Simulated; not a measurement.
**A computed series for KNiF3: element substitutions**

Consider KNiF$_{3}$ in the cubic perovskite structure (space group Pm-3m, No. 221; ferromagnetic).

```
KNiF3
1.0
    4.00128     0.00000     0.00000
    0.00000     4.00128     0.00000
    0.00000     0.00000     4.00128
K Ni F
1 1 3
Direct
  0.00000   0.00000   0.00000
  0.50000   0.50000   0.50000
  0.00000   0.50000   0.50000
  0.50000   0.00000   0.50000
  0.50000   0.50000   0.00000
```

Each row replaces one element on all its sites; cell and atoms are relaxed.

Level of theory: PBEsol, spin-orbit coupling left out.

```json
[
 {"variant": "base", "band gap": "0.44 eV", "shortest interatomic distance": "2.001 Å"},
 {"variant": "K → Li", "band gap": "0.31 eV", "shortest interatomic distance": "1.956 Å"},
 {"variant": "F → Br", "band gap": "zero", "shortest interatomic distance": "2.478 Å"},
 {"variant": "F → N", "band gap": "zero", "shortest interatomic distance": "1.950 Å"}
]
```

No phonon test of stability was made. As relaxed here, LiNiF3 and KNiN3 are hypothetical phases, not in the database extracts checked. No Hubbard U is applied and the magnetic state is the run's own (LiNiF3 ferromagnetic; KNiF3 ferromagnetic; KNiBr3 weakly magnetic); small cells can't hold the antiferromagnetic order that many such compounds have, so gaps and moments can be off. A gap here joins edges of opposite spin (a spin-flip gap). Many cubic perovskites are stable only at high temperature; tilts and polar distortions were not tested.
